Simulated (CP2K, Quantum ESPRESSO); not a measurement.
Equation of state of rutile-structure SiO2 (space group 136): energy against volume (CP2K, PBE)

```
SiO2
1.0
    4.10568     0.00000     0.00000
    0.00000     4.10568     0.00000
    0.00000     0.00000     2.62252
Si O
2 4
Cartesian
  0.00000   0.00000   0.00000
  2.05284   2.05284   1.31126
  1.25634   1.25634   0.00000
  3.30917   0.79650   1.31126
  0.79650   3.30917   1.31126
  2.84934   2.84934   0.00000
```

Method of the run: PBE, GPW, DZVP-MOLOPT-SR-GTH basis, GTH-PBE potentials (GTH_POTENTIALS) in CP2K. Settings: CUTOFF = 580 Ry; REL_CUTOFF = 60 Ry; SMEAR/METHOD = FERMI_DIRAC; ELECTRONIC_TEMPERATURE = 116.05 K; KPOINTS/SCHEME = MONKHORST-PACK 8 8 12; GAMMA_CENTERED = T; XC_FUNCTIONAL = PBE; Si/BASIS_SET = DZVP-MOLOPT-SR-GTH-q4; Si/POTENTIAL = GTH-PBE-q4; O/BASIS_SET = DZVP-MOLOPT-SR-GTH-q6; O/POTENTIAL = GTH-PBE-q6; METHOD = GPW; EPS_DEFAULT = 1e-10; NGRIDS = 4; SCF_GUESS = ATOMIC; EPS_SCF = 1e-06. The cell above is the first row's. The rows scale it uniformly. In all rows fractional positions and the k mesh are held. E is the free energy at the stated smearing, counted from the lowest row.

```csv
V (Å^3/atom),E (meV/atom)
7.368,?
7.528,33.15
7.688,14.94
7.848,4.15
8.008,0.00
8.169,1.83
8.329,9.06
8.489,21.16
8.649,38.20
```

The 8 complete rows are fitted with the third-order Birch-Murnaghan form, a cubic in V^(-2/3), E against V. With u = V^(-2/3) - 0.248, the rows have u = 0.012344, 0.008719, 0.005218, 0.001833, -0.001460, -0.004628, -0.007695, -0.010668. Least squares gives E = 0.232 - 649.92·u + 270360·u² - 157146·u³. Residuals (row less fit): 0.040, -0.074, -0.030, 0.052, 0.072, 0.014, -0.154, 0.075; standard error 0.106 (degrees of freedom: 4). Its minimum lies at u = 0.001203, so V0 = (0.249203)^(-3/2) = 8.038. There d²E/du² = 539600 and d³E/du³ = -942900, so B0 = (4/9) × 8.038^(-7/3) × 539600 × 0.160218 = 297 GPa (the last factor turns the table's units into GPa), and B0' = 4 + (2/3) × 0.249203 × (-942900)/539600 = 3.7. The program's pressures in the fitted runs (not shown) pass through zero at V = 8.04, 0.02 % from this V0.

### Question
Predict the withheld E at V = 7.368 from the fit, and compare with the calculation.

### Answer
u = 0.016099, so E = 0.232 - 649.92 × 0.016099 + 270360 × 0.016099² - 157146 × 0.016099³ = 59.185 meV/atom. The calculation gives 59.44 meV/atom, 0.255 meV/atom above the prediction (0.4 % of the range of E in the table). The row lies outside the fitted rows, so this is an extrapolation. From the scatter of the fitted rows alone, a prediction at this place has a standard error of 0.315 meV/atom, so the miss is 0.8 times that.

Carrying the step between the two nearest rows on in a straight line would have given 51.36, off by 8.08; series whose last step already gives the withheld value aren't shown. The scan was laid around a cell of about the measured size, scaled by a guess for this functional; axis ratios and inner coordinates come from that cell. This is stishovite, a high-pressure phase. The runs keep the symmetry of the cell, so they don't test it for distortions. A plane-wave scan with the same functional (Quantum ESPRESSO, GBRV) gives V0 = 8.04 Å^3/atom and B0 = 300 GPa; a Birch-Murnaghan fit to all rows here lies 0.0 % from it in V0 and -1 % in B0; the two differ in basis, and may differ in potentials and mesh. Values carry the incompleteness of an atom-centred basis. The shape of the cell and the inner coordinates aren't relaxed, so V0 and B0 belong to this uniform scaling; a relaxed crystal lies no higher in energy and is usually softer (forces reach 0.68 eV/Å in these rows). Cutoffs and mesh are single choices, not tested for convergence of this quantity. Series with a scatter that would blur these digits, or in which a gap closes, are not shown. Nor are scans whose minimum lies at an end fitted in this form.
